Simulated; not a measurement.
**SnSe2 with two functionals, strain tensor (xx, yy, zz, yz, xz, xy) = (+0.36, −2.48, +1.02, +0.80, −0.50, −0.42) %**

Start from SnSe2 in the CdI2 type structure (space group P-3m1, No. 164; a = 3.8403 Å, c = 6.0057 Å; layered, stacked along the Cartesian z axis). Axes: x lies along a and z along c of the hexagonal cell.

(Cell as relaxed with PBE-D3(BJ).)

Levels (PAW): PBE-D3(BJ) (420 eV, without spin-orbit coupling); r2SCAN+rVV10 (500 eV, no spin-orbit coupling).

Each level relaxes its own structure.

```csv
base,PBE-D3(BJ),r2SCAN+rVV10
volume per atom,25.57 Å³,26.33 Å³
lattice parameter a,3.840 Å,3.826 Å
band gap,0.36 eV,0.94 eV
```

One thing is altered: the symmetric strain tensor [0.0036 -0.0042 -0.0050; -0.0042 -0.0248 0.0080; -0.0050 0.0080 0.0102], atoms relaxed at fixed cell.

```tsv
quantity	PBE-D3(BJ)	r2SCAN+rVV10
pressure (mean of the normal stresses, compression positive)	0.87 GPa	___
shift of the gap caused by the change	-0.04 eV	___
energy relative to the base (free energy F)	+4.9 meV/atom	___
```

**Question.** What does r2SCAN+rVV10 give?

**Answer.** 
- pressure (mean of the normal stresses, compression positive), r2SCAN+rVV10: 0.97 GPa
- shift of the gap caused by the change, r2SCAN+rVV10: -0.22 eV
- energy relative to the base (free energy F), r2SCAN+rVV10: +5.7 meV/atom

PBE-D3(BJ)'s pressure lies 0.10 GPa below r2SCAN+rVV10's; PBE-D3(BJ)'s shift of the gap caused by the change lies 0.18 eV above r2SCAN+rVV10's; PBE-D3(BJ)'s energy relative to the base lies 0.8 meV/atom below r2SCAN+rVV10's. Neither level is exact; r2SCAN+rVV10 is the comparison here, not a measurement.

Stability against distortions was not tested.
